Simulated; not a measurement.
**H on the 1x1 (10-10) surface of wurtzite ZnO (cut with top plane O + Zn), one in a 2x1 cell, started at the site 'top Zn #2'**

Host crystal: wurtzite ZnO, with a band gap (PBE, scalar-relativistic without spin-orbit coupling).

Level of theory: HSE06, at the PBE geometry and the start's symmetry (plane waves to 420 eV, PAW).

Model: 33-atom slab, 9.4 Å thick at the start under the adsorbate (thin: gaps and levels are the slab's own), 3x3x1 mesh, Fermi-Dirac 0.01 eV, dipole correction, single point; on the structure that PBE left under its start's symmetry; spin-polarised, ending with about 1.0 μB a cell; orders that need a larger cell were not tried, no spin-orbit, no U, no dispersion correction. The program's check for a lower electronic state was not made. It is one chosen start, not shown to be the lowest state of the adsorbate.

```yaml
adsorption energy against ½ H2(g) at the same level: 2.34 eV
change_of_the_step_from_the_bottom_to_the_top_vacuum_level_against_the_clean_slab: -0.10 eV
height of the binding atom over the mean of the host atoms within 0.3 Å of the top one: 113.9 pm
magnetic_moment_of_the_cell: 1.00 μB
nearest_host_atoms_of_the_binding_atom: Zn at 1.97 Å, O at 2.42 Å, O at 2.42 Å
note: in the relaxation the adsorbate left its starting site by 0.6 Å
```

A negative adsorption energy means that the adsorbate is more stable on the surface than in its reference.
